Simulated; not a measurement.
# BAs under a change: holes 3.0×10^21 cm⁻³

The parent structure is BAs in the zinc blende structure (space group F-43m, No. 216; a = 4.8093 Å).

Now apply this change: hole doping at 3.0×10^21 cm⁻³ (0.0834 per cell), with a uniform compensating background at fixed cell and a 300 K Fermi–Dirac width.

Calculations: PBE (plane waves to 420 eV, PAW, no spin-orbit coupling). Settings: 27×27×27 k-points, 0.0259 eV Fermi–Dirac smearing.

The gap between the host's bands goes up by 0.05 eV to 1.26 eV and the gap character stays indirect, Γ → a point along ⟨100⟩, about 1.1 Å⁻¹ from Γ. The valley order (the lowest conduction-band minima on the path, energy above the VBM, named in the base's zone) becomes a point along ⟨100⟩, about 1.1 Å⁻¹ from Γ 1.26 eV; L along ⟨111⟩ 2.59 eV (base: a point along ⟨100⟩, about 1.1 Å⁻¹ from Γ 1.21 eV; L along ⟨111⟩ 2.57 eV) and the Fermi level relative to the doped band's edge (positive inside the band; to 0.05 eV) comes out as +0.65 eV.

Final structure:

```yaml
crystal:
  lattice:
    - [0.00000, 2.40467, 2.40467]
    - [2.40467, 0.00000, 2.40467]
    - [2.40467, 2.40467, 0.00000]
  atoms:
    - { symbol: As, position: [0.75000, 0.75000, 0.75000] }
    - { symbol: B, position: [0.00000, 0.00000, 0.00000] }
```
Cell charge +0.083429.

Charged cell with a jellium background: band edges are those of the host's band count, energies are not comparable with the neutral cell, and many-body gap narrowing is missing. Stability against distortions was not tested.

The program is an electronic-structure code.
